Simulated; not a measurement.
Where the default PAW files enter, the runs use the earlier of the program's two default sets.

By PBEsol, the system below comes out a metal.

The ballistic (Sharvin) conductance counts the channels at the Fermi level: G/A = (e²/h) × channels of both spins per area.

Data:

```
CELL_PARAMETERS angstrom
      2.99902     0.00000     0.00000
      0.00000     2.99902     0.00000
      1.49951    -1.49951     2.12062
ATOMIC_POSITIONS crystal
  Ti 0.00000 0.00000 0.00000
  N  0.50000 0.50000 0.00000
```

Space group of this cell: Fm-3m, rock salt. The cell is taken as given; by PBEsol its mean pressure is -7.5 GPa.

The current flows along the normal of the first two printed cell vectors, the (001) plane of the conventional cell. No spin-orbit coupling; the value is a mean over 0.1 eV about the Fermi level.

**Question.** Give the ballistic conductance per area that PBEsol run with an electronic-structure code yields.

**Answer.** 1.1 × 10¹⁵ S/m² for both spins.
